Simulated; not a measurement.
The reference is CsSnI₃ (space group P4/mbm, No. 127; a = 8.536 Å, c = 6.220 Å).

Method: PBEsol (PAW; 420 eV plane waves; spin-orbit coupling left out).

Base values:

- Band gap = 0.28 eV
- Pressure = 0.00 GPa
- Hole mass = 0.031 mₑ along k, 0.066 mₑ across (at Z)

The change: an isotropic linear strain of +0.26 %, atoms relaxed at fixed cell.

Question: Estimate the effect on the band gap, pressure, electron mass and hole mass.

Answer: The band gap increases by 0.034 eV to 0.32 eV; the pressure (mean of the normal stresses, compression positive) goes from zero to -0.14 GPa; the electron mass comes out as 0.028 mₑ along k, 0.75 mₑ across (at Z); the hole mass becomes 0.035 mₑ along k, 0.070 mₑ across (at Z) (base: 0.031 mₑ along k, 0.066 mₑ across (at Z)).

With I present, leaving out spin-orbit coupling can change the band edges. Effective masses come from finite differences of ±0.01 Å⁻¹. Along k means along the line from Γ to the band edge. Whether these cells are dynamically stable was not tested. The zero or small gap of CsSnI3 can change with the level of theory.
